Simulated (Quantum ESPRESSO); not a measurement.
Quantum ESPRESSO run on a (111) slab of ZrO2 (cut from a parent of space group no. 225; 6 atoms in the cell): self-consistent single point.

Method of the run: PBE, PseudoDojo standard norm-conserving (PBE) pseudopotentials (plane waves; Quantum ESPRESSO 7.5).

The change in words: vacuum of 3 angstrom (first run: 14 Å). Reference geometry:
```
CELL_PARAMETERS angstrom
      3.61717     0.00000     0.00000
     -1.80859     3.13256     0.00000
      0.00000     0.00000    18.43010
ATOMIC_POSITIONS crystal
  O  0.66667 0.33333 0.37981
  O  0.00000 0.00000 0.45994
  O  0.33333 0.66667 0.54006
  O  0.66667 0.33333 0.62019
  Zr 0.33333 0.66667 0.41987
  Zr 0.00000 0.00000 0.58012
```

Reference input (self-consistent single point, DFT, PBE, plane waves, PseudoDojo standard norm-conserving (PBE) pseudopotentials): ecutwfc = 85 Ry; occupations = smearing; smearing = fermi-dirac; degauss = 0.000734986 Ry; mixing_mode = local-TF; potentials = {O: O.upf, Zr: Zr.upf}; K_POINTS = automatic 4 4 1 0 0 0; conv_thr = 1e-10 Ry; mixing_beta = 0.3. This run's input differs from it in these lines:

```diff
@@ -12,3 +12,3 @@
     celldm(1) = 6.8354595815
-    celldm(3) = 5.095171327476
+    celldm(3) = 2.054124400370
     nat = 6
@@ -29,8 +29,8 @@
 ATOMIC_POSITIONS {crystal}
-O     0.6666666667    0.3333333333    0.3798130000
-O     0.0000000000    0.0000000000    0.4599380000
-O     1.3333333333    0.6666666667    0.5400620000
-O     0.6666666667    0.3333333333    0.6201870000
-Zr    1.3333333333    0.6666666667    0.4198730000
-Zr    0.0000000000    0.0000000000    0.5801210000
+O     0.6666666667    0.3333333333    0.2018810000
+O     0.0000000000    0.0000000000    0.4006280000
+O     1.3333333333    0.6666666667    0.5993720000
+O     0.6666666667    0.3333333333    0.7981190000
+Zr    1.3333333333    0.6666666667    0.3012480000
+Zr    0.0000000000    0.0000000000    0.6987370000
 K_POINTS {automatic}
```

Log, with long lists cut:

```
     Self-consistent Calculation

     iteration #  1     ecut=    85.00 Ry     beta= 0.30

---- Real-time Memory Report at c_bands before calling an iterative solver
            93 MiB given to the printing process from OS
            62 MiB allocation reported by mallinfo(arena+hblkhd)
------------------

     total energy              =    -335.70124698 Ry
     estimated scf accuracy    <       2.62427002 Ry

     iteration #  2     ecut=    85.00 Ry     beta= 0.30

---- Real-time Memory Report at c_bands before calling an iterative solver
           127 MiB given to the printing process from OS
   [... lines left out ...]

---- Real-time Memory Report at c_bands before calling an iterative solver
           145 MiB given to the printing process from OS
           105 MiB allocation reported by mallinfo(arena+hblkhd)
------------------

     total energy              =    -335.52907404 Ry
     estimated scf accuracy    <          2.0E-10 Ry

     iteration # 19     ecut=    85.00 Ry     beta= 0.30

---- Real-time Memory Report at c_bands before calling an iterative solver
           145 MiB given to the printing process from OS
           105 MiB allocation reported by mallinfo(arena+hblkhd)
------------------
     End of self-consistent calculation

     the Fermi energy is    10.1768 ev

!    total energy              =    -335.52907404 Ry
     estimated scf accuracy    <          3.0E-11 Ry
     smearing contrib. (-TS)   =       0.00000000 Ry
     internal energy E=F+TS    =    -335.52907404 Ry

     convergence has been achieved in  19 iterations

     Forces acting on atoms (cartesian axes, Ry/au):

     atom    1 type  1   force =     0.00000000   -0.00000000   -0.01222947
     atom    2 type  1   force =     0.00000000    0.00000000    0.02953393
     atom    3 type  1   force =     0.00000000    0.00000000   -0.02957336
     atom    4 type  1   force =     0.00000000    0.00000000    0.01221608
     atom    5 type  2   force =     0.00000000    0.00000000    0.04452179
     atom    6 type  2   force =     0.00000000    0.00000000   -0.04446896

     Total force =     0.077494     Total SCF correction =     0.000016

          total   stress  (Ry/bohr**3)                   (kbar)     P=     -101.12
  -0.00096544  -0.00000000   0.00000000         -142.02       -0.00        0.00
  -0.00000000  -0.00096544   0.00000000           -0.00     -142.02        0.00
   0.00000000   0.00000000  -0.00013131            0.00        0.00      -19.32

   JOB DONE.
```

The run converged in 19 iterations. Against the reference run the free energy rises by 13.6 meV/atom, the largest force goes from 1.102 to 1.145 eV/Å and the gap on the mesh goes from 3.768 to 3.562 eV.

The starting cell has typed, rounded lattice constants, without a prior relaxation at this level. The slab is cut from that crystal, and its faces are unrelaxed. Its lattice was rescaled by up to half a per cent. Spin polarisation is off, though cut faces can carry moments; a gap of a slab can lie between surface states. Forces in this geometry exceed 1 eV/Å.
